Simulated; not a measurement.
Input and output of a self-consistent single point for Hf3N4 (I-43d, 14 atoms in the cell) (unnamed code).

Method of the run: PBE0, PAW files made with PBE (plane waves; the unnamed code).

```
CELL_PARAMETERS angstrom
     -3.29275     3.29275     3.29275
      3.29275    -3.29275     3.29275
      3.29275     3.29275    -3.29275
ATOMIC_POSITIONS crystal
  Hf 0.87500 0.25000 0.12500
  Hf 0.75000 0.37500 0.62500
  Hf 0.62500 0.75000 0.37500
  Hf 0.25000 0.12500 0.87500
  Hf 0.12500 0.87500 0.25000
  Hf 0.37500 0.62500 0.75000
  N  0.50000 0.00000 0.63366
  N  0.00000 0.13366 0.50000
  N  0.86634 0.86634 0.86634
  N  0.13366 0.50000 0.00000
  N  0.00000 0.63366 0.50000
  N  0.50000 0.00000 0.13366
  N  0.63366 0.50000 0.00000
  N  0.36634 0.36634 0.36634
```

Reference input (self-consistent single point, DFT, PBE0, plane waves, PAW files made with PBE): basis.ecutwfc = 420 eV; kpoints.mp_grid.grid = 3 3 3; hamiltonian.xc = pbe0; hamiltonian.pseudopotentials = {kind: paw} (the program's default PAW files); scf.occupations.method = fixed. This run's input differs from it in these lines:

Unnamed-code input:
```diff
@@ -21,3 +21,3 @@
 basis:
-  ecutwfc: 420.0
+  ecutwfc: 335.0
 kpoints:
```

Log, with long lists cut:

```
   [... inner SCF lines left out ...]
SCF 1 stopped early in 6 iterations: F = -97425.112950 eV  dr2 = 1.66e-5
Functional: x = 0.75 pbe(κ = 0.804, μ = 0.2195149727645171) + 0.25 exact, c = pbe(β = 0.06672455060314922)
Exchange kernel: α = 0.2500, full range, Wigner–Seitz truncation, v(0) = 8525.6903 eV·Å³, q-mesh 3×3×3, nearest image of the exchange supercell L = 17.11 Å, …
SCF 2 stopped early in 7 iterations: F = -97413.739605 eV  dr2 = 1.99e-5
hybrid outer 1: dexx = +1.269e-1 eV, tail = 5.84e-3 eV
   [... lines left out ...]
hybrid outer 2: dexx = +1.101e-5 eV, tail = 4.11e-7 eV, Δε = 1.01e-2 eV (about 3.24e-4 eV left of the loop's levels), ΔF = 4.03e-3 eV/Å (tail 1.40e-3)
Exchange kernel: α = 0.2500, full range, Wigner–Seitz truncation, v(0) = 8525.6903 eV·Å³, q-mesh 3×3×3, nearest image of the exchange supercell L = 17.11 Å, …
SCF 4 converged in 2 iterations: F = -97413.738164 eV  dr2 = 2.46e-9
hybrid outer 3: dexx = +1.283e-8 eV, tail = 5.84e-9 eV, Δε = 9.57e-5 eV (about 1.63e-5 eV left of the loop's levels), ΔF = 5.65e-5 eV/Å (tail 7.34e-5)
hybrid SCF converged: 3 outer / 15 inner (+6 warm-up), last move |dexx| = 1.28e-8 eV, tail = 5.84e-9 eV
Stability not checked (fock_operator)
Free energy (F): -97413.738164 eV
Frozen-core exchange: fock
Internal energy: -97413.738164 eV  (E = F + TS)
E sigma→0 (E₀):  -97413.738164 eV
Fermi energy:    19.966366 eV
--- Forces (eV/Å), atoms counted from 1 ---
  atom   1  Hf     0.00000000     0.00000000    -0.00000000
  atom   2  Hf     0.00000000     0.00000000    -0.00000000
  atom   3  Hf     0.00000000    -0.00000000     0.00000000
  atom   4  Hf     0.00000000    -0.00000000    -0.00000000
   [... lines left out ...]
  atom  14  N     -0.12629679    -0.12629679    -0.12629679
--- Stress (GPa, compression-positive) ---
       16.000941       0.000000      -0.000000
        0.000000      16.000941      -0.000000
        0.000000       0.000000      16.000941
  P = ⅓ Tr σ = 16.0009 GPa (160.009 kbar)
  The stress holds the Pulay correction. Without it, at fixed plane waves, as pw.x and ABINIT print it: P = 9.2727 GPa
```

The run converged, with 21 iterations in all over 4 SCF loops. Against the reference run the free energy rises by 53.0 meV/atom, the pressure moves little (15.91 to 16.00 GPa), the largest force goes from 0.289 to 0.219 eV/Å and the gap on the mesh goes from 2.620 to 2.610 eV.

The starting cell comes from a database of computed structures (which also holds hypothetical and non-ambient phases and stackings), without a prior relaxation at this level. Its lattice was rescaled by a random factor within 2.5 % of one. Spin-orbit coupling is off. The unnamed code's pressure includes its estimate of the finite-basis (Pulay) stress. Without the estimate this run gives 9.27 GPa. The cutoff lies below the one recommended for these files.

Cost on one core of a shared machine: roughly 40 s.
